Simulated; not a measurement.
# How far PBE and r2SCAN part for Si

Start from Si (space group P6_3/mmc, No. 194; a = 3.851 Å, c = 6.365 Å; a cell from a computed database, its experimental status unchecked).

(Cell as relaxed with PBE.)

Levels (PAW, earlier PAW set): PBE (420 eV, without spin-orbit coupling); r2SCAN (500 eV, without spin-orbit coupling).

Each level relaxes its own structure.

| quantity | PBE | r2SCAN |
|---|---|---|
| volume per atom | 20.44 Å³ | 20.16 Å³ |
| lattice parameter a | 3.851 Å | 3.832 Å |
| lattice parameter c | 6.365 Å | 6.342 Å |
| band gap | 0.45 eV | 0.61 eV |
| gap character | indirect, Γ → M | indirect, Γ → M |

PBE's volume per atom lies 0.28 Å³ above r2SCAN's (1.4 %); PBE's lattice parameter a lies 0.019 Å above r2SCAN's (0.5 %); PBE's lattice parameter c lies 0.023 Å above r2SCAN's (0.4 %); PBE's band gap lies 0.16 eV below r2SCAN's; the two agree on the gap character. Neither level is exact; r2SCAN is the comparison here, not a measurement.

Whether these cells are dynamically stable was not tested. This is not the structure that Si has at room temperature and ambient pressure.
